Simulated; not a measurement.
TiS₂ (P-3m1, No. 164, 3 atoms in the cell; start mp-1062030), treated with r²SCAN+rVV10 (plane waves, PAW).

Run with plane-wave cutoff 560 eV, 12×12×4 k mesh (along the axes of the cell as run), Fermi–Dirac smearing 0.01 eV, no spin polarisation, scalar-relativistic PAW data made under PBE.

Cell (relaxed at this level):

TiS₂ has the trigonal space group P-3m1 (No. 164), the CdI2 type structure, Pearson symbol hP3. Cell: a = b = 3.411 Å, c = 5.743 Å, α = β = 90.00°, γ = 120.00°. Ti on 1a is coordinated by 6 S at 2.420 Å (octahedral). S on 2d has 3 Ti at 2.420 Å (trigonal pyramidal). (Neighbours: up to the widest gap in distance over summed covalent radii, below 1.35, at either atom; cation-cation and far metal-metal contacts left out.)

Task: Predict the band gap and smallest direct gap on the k points sampled.

Result: 
- band gap = 0.13 eV (indirect)
- smallest direct gap on the k points sampled = 0.61 eV

Computed values are for the static lattice.

Computing time: about 40 core-seconds (a rough figure).

A start named mp-… is a Materials Project structure, which need not be a measured phase.

The program is a quantum-chemistry and plane-wave code.
